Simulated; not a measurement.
Worked example: zone-centre phonon calculation of CaI2 (P-3m1, 3 atoms in the cell).

Computed with LDA (PW92), default PAW files made with PBE (plane waves).

```xyz
3
Lattice="4.5516 0.0000 0.0000 -2.2758 3.9418 0.0000 0.0000 0.0000 7.2459" Properties=species:S:1:pos:R:3 pbc="T T T"
Ca     0.0000     0.0000     0.0000
I      0.0000     2.6279     1.7702
I      2.2758     1.3139     5.4757
```

Reference input (self-consistent single point, DFT, LDA (PW92), plane waves, default PAW files made with PBE): basis.ecutwfc = 420 eV; kpoints.mp_grid.grid = 6 6 4; hamiltonian.xc = lda; hamiltonian.pseudopotentials = {kind: paw} (the program's default PAW files); scf.occupations.method = fixed. This run's input differs from it in these lines:

```diff
@@ -21,6 +21,8 @@
     method: fixed
-output:
-  forces: true
-  eigenvalues: true
-  stress: true
+  convergence:
+    dr2_threshold: 1.0e-03 eV
+phonons:
+  method: dfpt
+  dielectric: true
+  rigid_motions: translations
```

Log, with long lists cut:

```
SCF iter   1: F=—  HF=-16489.140555 eV  |F-HF|=—  |Δ(HF+E_count)|=         —  Δρ=4.05e-3  dr2=9.19e-3  ethr=1.77e-3  ⟨swp⟩=6.8  Hψ=5769  notcnv=0  defer=124
all-band conjugate gradients solve this SCF's bands
preconditioner: auto → Resta (q_TF=auto, 2.278 Å⁻¹)
SCF iter   2: F=—  HF=-16489.139423 eV  |F-HF|=—  |Δ(HF+E_count)|=   1.13e-3  Δρ=2.11e-3  dr2=3.00e-3  ethr=2.09e-5  ⟨swp⟩=4.7  Hψ=2816  notcnv=0  defer=140
   [... lines left out ...]
iter 5 did not close the SCF: its close was put off for the readings that it lacked (scf_convergence_deferred on its scf_iter line)
SCF iter   5: F=-16489.139346 eV  HF=-16489.139345 eV  |F-HF|=3.23e-7  |Δ(HF+E_count)|=   4.71e-6  Δρ=1.81e-5  dr2=7.13e-7  ethr=1.72e-8  ⟨swp⟩=2.0  Hψ=1690  notcnv=0  defer=140
SCF iter   6: F=-16489.139346 eV  HF=-16489.139346 eV  |F-HF|=3.25e-8  |Δ(HF+E_count)|=   4.68e-7  Δρ=5.98e-6  dr2=8.34e-8  ethr=1.62e-9  ⟨swp⟩=18.6  Hψ=13389  notcnv=0
SCF 1 converged in 6 iterations: F = -16489.139346 eV  dr2 = 8.34e-8
DFPT response loops at Γ: preconditioner auto → Resta (q_TF=auto, 2.278 Å⁻¹)  ε∞=4.1 (no band partly filled) …
── the response to a field inside a basis, on 6×6×4 k-points: an SCF that follows is theirs, and a resumed run solves both again ──
Crystal: 3 atoms, lattice volume = 130.003 Å³
Bands: 23, of which v1, the nominal top of the filled ones, is band 22 counted from 1 (21 counted from 0)
k-points: 42 of 144 (irreducible under 4 space group operations)
Initial density: handed on by an earlier stage of this run
Initial wavefunctions: pseudopotential atomic-orbital guess (no wavefunctions were taken with the density)
   [... lines left out ...]
Free energy (F): -16489.139346 eV
Fermi energy:    3.131192 eV
   [... lines left out ...]
         80.17      1             0.0000
        131.62      1             4.1591
        187.28      1             1.4355
        188.08      1             4.1591
  optical modes at Γ + LO–TO along q̂ = [0.0000, 0.0000, 1.0000]:
      ω (cm⁻¹)  modes    IR ((D/Å)²/amu)
         59.74      2             0.0000
         80.17      1             0.0000
        131.62      2             8.3182
        205.31      1             1.4355
```

The run took 9 SCF iterations in all, over two SCFs. It held them to a dr2 threshold of 1e-7 eV, not to the looser 1e-3 eV set in the input.  The full log also holds: “iter 4 did not close the SCF: its close was put off for the readings that it lacked (scf_convergence_deferred on its scf_iter line)”. The full log also holds: “iter 5 did not close the SCF: its close was put off for the readings that it lacked (scf_convergence_deferred on its scf_iter line)”.

Summary of the result:
```
Quantity                                                                                                              Result
----------------------------------------------------------------------------------------  ----------------------------------
Free energy E − TS (on the zero of these files)                                                               -16489.1393 eV
Top of the valence band (on the code's own zero)                                                                     3.13 eV
Gap on the k-point mesh                                                                                              3.49 eV
Zone-centre frequencies (cm⁻¹; negative means imaginary)                                  0, 0, 0, 60, 60, 80, 132, 132, 187
ε∞ at this k-point mesh, which may be far from converged in small-gap cells (xx, yy, zz)                    3.78, 3.78, 3.33
Born charges at this mesh (mean of the diagonal, e)                                                Ca 2.15, I -1.08, I -1.08
```

The starting cell comes from a database of computed structures (which also holds hypothetical and non-ambient phases and stackings), without a prior relaxation at this level: forces of 0.31 eV/Å remain on the I atoms, so the frequencies are not those of the LDA minimum. Its lattice was rescaled by up to half a per cent. Spin-orbit coupling is off. The frequencies listed for the zone centre hold no LO-TO term.

Cost on one core of a shared machine: roughly 2 min.

Keys are those of the program.
